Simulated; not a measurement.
By PBEsol, the system below comes out a metal.

Here is the system:

```
Hf
1.0
    3.19238     0.00000     0.00000
   -1.59619     2.76468     0.00000
    0.00000     0.00000     5.04504
Hf
2
Direct
  0.33333   0.66667   0.25000
  0.66667   0.33333   0.75000
```

Space group of this cell: P6_3/mmc, hcp (Mg type). The cell is taken as given; by PBEsol its mean pressure is -3.2 GPa.

The current runs along the normal of the first two printed vectors, the (001) plane. All runs by the program, plane waves and PAW, without spin-orbit coupling; the base is PBEsol.

```csv
run,mean pressure (GPa),"G/A, both spins (10¹⁵ S/m²)"
base,-3.2,0.60
all lengths scaled by 0.98,3.7,0.64
all lengths scaled by 1.02,-8.7,0.56
"lengths across the current scaled by 0.98, ions clamped",1.1,___
"lengths across the current scaled by 1.02, ions clamped",-6.9,___
"lengths along the current scaled by 0.97, ions clamped",0.2,___
"lengths along the current scaled by 1.03, ions clamped",-6.1,0.60
```

### Question
Fill in the missing entries.

### Answer

- lengths across the current scaled by 0.98, ions clamped, G/A, both spins (10¹⁵ S/m²): 0.62
- lengths across the current scaled by 1.02, ions clamped, G/A, both spins (10¹⁵ S/m²): 0.58
- lengths along the current scaled by 0.97, ions clamped, G/A, both spins (10¹⁵ S/m²): 0.61
